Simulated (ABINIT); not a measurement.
ABINIT run on ZrO2 (I4mm, 3 atoms in the cell): self-consistent single point.

Method: PBE, PAW (JTH v2.0 PBE PAW) (plane waves; ABINIT).

```
CELL_PARAMETERS angstrom
      0.00000     2.55773     2.55773
      2.55773     0.00000     2.55773
      2.55773     2.55773     0.00000
ATOMIC_POSITIONS crystal
  Zr 0.00977 0.00977 0.99023
  O  0.25000 0.25000 0.25000
  O  0.75000 0.75000 0.75000
```

Reference input (self-consistent single point, DFT, PBE, plane waves, PAW (JTH v2.0 PBE PAW)): pseudos = [Zr.GGA_PBE-JTH.xml, O.GGA_PBE-JTH.xml]; ecut = 48 Ry; pawecutdg = 96 Ry; pawxcdev = 0; ixc = 11; occopt = 3; tsmear = 0.00036749 Ha; ngkpt = 4 4 4; nshiftk = 1; shiftk = 0 0 0; potentials = JTH v2.0 PBE PAW; nband = 17. This run's input differs from it in these lines:

```diff
@@ -21,3 +21,3 @@
 occopt 3
-tsmear 0.00036749
+tsmear 0.01837466
 nband 17
```

The program printed (abridged):

```
--- !BeginCycle
solver: {iscf: 17, nstep: 100, nline: 4, wfoptalg: 10, }
tolerances: {toldfe: 1.00E-09, }
...

     iter   Etot(hartree)      deltaE(h)  residm     nres2
 ETOT  1  -80.143064122018    -8.014E+01 2.564E-01 9.966E+01
 ETOT  2  -80.086399827147     5.666E-02 3.056E-03 7.090E+01
 ETOT  3  -80.027432922369     5.897E-02 2.828E-03 2.411E+00
 ETOT  4  -80.030146808255    -2.714E-03 1.905E-02 1.923E+00
 ETOT  5  -80.026975516671     3.171E-03 7.869E-04 1.339E-01
   [... 3 lines left out ...]
 ETOT  9  -80.026836047786     9.910E-08 2.214E-04 3.909E-06
 ETOT 10  -80.026836064303    -1.652E-08 3.356E-04 4.272E-07
 ETOT 11  -80.026836064475    -1.722E-10 8.698E-05 8.761E-08
 ETOT 12  -80.026836064563    -8.762E-11 1.169E-04 2.277E-08
 At SCF step   12, etot is converged :
  for the second time, diff in etot=  8.762E-11 < toldfe=  1.000E-09

 Cartesian components of stress tensor (hartree/bohr^3)
  sigma(1 1)= -5.78143832E-06  sigma(3 2)=  0.00000000E+00
  sigma(2 2)= -5.78143832E-06  sigma(3 1)=  0.00000000E+00
  sigma(3 3)= -5.62393968E-06  sigma(2 1)=  0.00000000E+00

 ----iterations are completed or convergence reached----

 reduced coordinates (array xred) for    3 atoms
       0.009774000000      0.009774000000      0.990226000000
       0.250000000000      0.250000000000      0.250000000000
       0.750000000000      0.750000000000      0.750000000000
 cartesian forces (eV/Angstrom) at end:
    1     -0.00000000000000     0.00000000000000    -0.21790688610061
    2      0.00000000000000    -0.00000000000000     0.10895344305031
   [... lines left out ...]
 Fermi (or HOMO) energy (hartree) =   0.38330   Average Vxc (hartree)=  -0.42961
 Fermi (or HOMO) energy (eV) =  10.43011   Average Vxc (eV)= -11.69035
   [... lines left out ...]
'-kT*entropy'       : -6.00235434018944E-03
total_energy        : -8.00268014888259E+01
total_energy_eV     : -2.17764001440046E+03
...

-Cartesian components of stress tensor (GPa)         [Pressure=  1.6855E-01 GPa]
- sigma(1 1)= -1.70095759E-01  sigma(3 2)=  0.00000000E+00
- sigma(2 2)= -1.70095759E-01  sigma(3 1)=  0.00000000E+00
- sigma(3 3)= -1.65461990E-01  sigma(2 1)=  0.00000000E+00

 Calculation completed.
```

The run converged in 12 iterations. Against the reference run the free energy falls by 9.6 meV/atom, the pressure goes from -0.43 to 0.17 GPa, the largest force goes from 0.209 to 0.218 eV/Å and the gap on the mesh goes from 3.305 to 3.348 eV.

The starting cell has typed, rounded lattice constants, without a prior relaxation at this level. Its lattice was rescaled by up to half a per cent. One atom was moved a little off its site on purpose.
